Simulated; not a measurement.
Here is the system:

```yaml
crystal:
  lattice:
    - [0.00000, 2.23103, 2.20610]
    - [2.20610, 0.00000, 2.20610]
    - [2.20610, 2.23103, 0.00000]
  atoms:
    - { symbol: N, position: [0.00000, 0.00000, 0.00000] }
    - { symbol: Nb, position: [0.50000, 0.50000, 0.50000] }
```

No spin polarisation.

Calculations: r2SCAN, PAW, 500 eV (no spin-orbit coupling), earlier PAW set. Γ-centred 23×23×23 mesh, Fermi–Dirac width 0.1 eV.

Problem. What pressure (mean of the normal stresses, compression positive) does the calculation give?

Solution. -3.4 GPa.

Problem. Estimate the band gap.

Solution. Zero.

The cells carry an imposed strain or load. Whether these cells are dynamically stable was not tested. All final runs are without spin polarisation. The cell was made from NbN in the rock salt structure (space group Fm-3m, No. 225) by this change: uniaxial strain ε_yy = +1.13 %.
